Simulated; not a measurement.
**Alloy series in AlAs**

The parent structure is AlAs in the zinc blende structure (space group F-43m, No. 216; a = 5.728 Å).

The other end (x = 1) is SiAs in the zinc blende structure (space group F-43m, No. 216; a hypothetical phase, not in the database extracts checked): 23.53 Å³/atom, gap zero; this end may not be an ambient phase.

Si replaces a fraction x of Al; each row is one arrangement (x, atoms in the cell, starting space group or random), fully relaxed.

Computed with PBE, no SOC.

Candidates:
(a) x(Si) = 0.5, 8 atoms, I-42d
(b) x(Si) = 0.333, 6 atoms, Imm2
(c) x(Si) = 0.75, 8 atoms, P-43m

Notes on the quantities. deviation of the volume from the linear: Vegard-type) interpolation.

### Question
Order them by deviation of the volume from the linear, highest first.

### Answer
(a) x(Si) = 0.5, 8 atoms, I-42d (-0.4 %), (c) x(Si) = 0.75, 8 atoms, P-43m (-0.9 %), (b) x(Si) = 0.333, 6 atoms, Imm2 (-2.5 %)

Each cell is one ordered arrangement of few atoms, which overstates ordering effects compared with a random alloy. No phonon test of stability was made. The final runs are not spin-polarised. An odd electron count without spin: SiAs, Al2SiAs3 and AlSi3As4. Under x(Si) = 0.333, 6 atoms, Imm2 the cell changed shape so far that it is another structure.
